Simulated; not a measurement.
Consider this model of amorphous Si₃₀O₁₈. The frame is taken from the quench, at a set temperature of 300 K (mean kinetic temperature of the stretch 349 K), run with the CHGNet potential and a short-range wall. O atoms were pushed apart under 1.9 Å during the dynamics, to hinder bonds among them. The volume is set by the preparation, not predicted. It is a model cell: composition and starting density were chosen by hand, and all elements were melted together. Formal charges leave 84 electrons over. Levels lie close to the Fermi energy in this frame, and no moments were tried. The stretch lasted under a few ps.

```yaml
crystal:
  lattice:
    - [9.48498, 0.00000, 0.00000]
    - [0.00000, 9.48498, 0.00000]
    - [0.00000, 0.00000, 9.48498]
  atoms:
    - { symbol: Si, position: [0.80709, 0.74140, 0.46941] }
    - { symbol: Si, position: [0.95634, 0.11669, 0.93390] }
    - { symbol: Si, position: [0.86712, 0.59438, 0.24721] }
    - { symbol: Si, position: [0.71233, 0.49444, 0.09301] }
    - { symbol: Si, position: [0.67413, 0.94886, 0.28892] }
    - { symbol: Si, position: [0.54072, 0.29422, 0.07091] }
    - { symbol: Si, position: [0.32197, 0.10528, 0.68906] }
    - { symbol: Si, position: [0.60472, 0.51460, 0.53077] }
    - { symbol: Si, position: [0.12834, 0.93034, 0.92683] }
    - { symbol: Si, position: [0.51729, 0.20423, 0.44631] }
    - { symbol: Si, position: [0.20084, 0.26020, 0.54949] }
    - { symbol: Si, position: [0.32869, 0.06778, 0.93872] }
    - { symbol: Si, position: [0.17632, 0.89876, 0.23704] }
    - { symbol: Si, position: [0.12352, 0.40541, 0.90780] }
    - { symbol: Si, position: [0.08303, 0.52581, 0.31280] }
    - { symbol: Si, position: [0.20330, 0.78820, 0.65263] }
    - { symbol: Si, position: [0.51346, 0.49035, 0.74642] }
    - { symbol: Si, position: [0.19462, 0.71765, 0.39450] }
    - { symbol: Si, position: [0.29372, 0.29170, 0.07220] }
    - { symbol: Si, position: [0.26744, 0.44109, 0.70829] }
    - { symbol: Si, position: [0.47436, 0.53736, 0.10110] }
    - { symbol: Si, position: [0.24573, 0.35034, 0.31194] }
    - { symbol: Si, position: [0.89109, 0.63925, 0.88978] }
    - { symbol: Si, position: [0.66435, 0.32971, 0.86830] }
    - { symbol: Si, position: [0.92956, 0.24005, 0.55939] }
    - { symbol: Si, position: [0.38696, 0.56903, 0.32116] }
    - { symbol: Si, position: [0.53494, 0.92201, 0.97812] }
    - { symbol: Si, position: [0.61843, 0.64017, 0.91178] }
    - { symbol: Si, position: [0.65610, 0.12534, 0.73604] }
    - { symbol: Si, position: [0.94892, 0.10330, 0.26858] }
    - { symbol: O, position: [0.10443, 0.04122, 0.29249] }
    - { symbol: O, position: [0.02627, 0.27128, 0.87421] }
    - { symbol: O, position: [0.51617, 0.11399, 0.61604] }
    - { symbol: O, position: [0.28973, 0.93648, 0.62891] }
    - { symbol: O, position: [0.99576, 0.52350, 0.95940] }
    - { symbol: O, position: [0.90199, 0.20350, 0.39150] }
    - { symbol: O, position: [0.59758, 0.92048, 0.14065] }
    - { symbol: O, position: [0.12884, 0.79410, 0.80375] }
    - { symbol: O, position: [0.60888, 0.34782, 0.47252] }
    - { symbol: O, position: [0.80130, 0.14653, 0.64931] }
    - { symbol: O, position: [0.50384, 0.60461, 0.43674] }
    - { symbol: O, position: [0.60414, 0.09043, 0.36213] }
    - { symbol: O, position: [0.66825, 0.81836, 0.39852] }
    - { symbol: O, position: [0.84590, 0.97316, 0.26643] }
    - { symbol: O, position: [0.75441, 0.59693, 0.55170] }
    - { symbol: O, position: [0.64664, 0.98852, 0.84910] }
    - { symbol: O, position: [0.10367, 0.86653, 0.08238] }
    - { symbol: O, position: [0.94844, 0.14567, 0.10495] }
```

Method: PBE, scalar-relativistic without spin-orbit coupling (plane waves to 420 eV, PAW). Sampling: the zone centre alone; Fermi-Dirac width 0.02 eV; no spin polarisation. One k-point is coarse where levels lie close to the Fermi energy, as here: forces can move by some tenths of an eV/Å on a denser mesh.

Q: What static pressure (without the ions' kinetic part) does the frame have on this sampling and cutoff?

A: 2.45 GPa

Q: Which atoms bear the largest forces, and how large is the r.m.s. force component?

A: O44 (3.09 eV/Å along [-0.83, -0.55, 0.10]), O32 (3.03 eV/Å along [-0.35, -0.91, -0.23]), Si8 (2.74 eV/Å along [0.32, -0.63, 0.71]), Si16 (2.70 eV/Å along [0.42, -0.34, -0.84]), O40 (2.48 eV/Å along [0.66, -0.18, -0.73]), O38 (2.44 eV/Å along [-0.43, 0.38, 0.82]), O35 (2.30 eV/Å along [0.88, -0.45, -0.18]), Si10 (2.25 eV/Å along [-0.81, 0.34, 0.48]). The r.m.s. component is 0.97 eV/Å.
